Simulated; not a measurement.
Consider TiO₂ in the anatase structure (space group I4_1/amd, No. 141; a = 3.770 Å, c = 9.552 Å).

One thing is altered: a hydrostatic pressure of 1.8 GPa.

Levels (PAW): PBEsol (420 eV, no spin-orbit coupling); r2SCAN (500 eV, spin-orbit coupling left out); HSE06 (420 eV, without spin-orbit coupling).

At the geometry relaxed with PBEsol, these levels gave the following band gaps, in shuffled order: (a) 2.53 eV, (b) 3.64 eV, (c) 2.09 eV.

**Question.** Match each gap to its level.

**Answer.** (a) r2SCAN; (b) HSE06; (c) PBEsol.

Single points use the geometry relaxed with PBEsol. The hybrid gap comes from the SCF mesh plus the semilocal run's edge points and a few special points and is an upper bound. Load acts through the strain it causes; cell and atoms are relaxed under it. No phonon test of stability was made. All final runs are without spin polarisation.
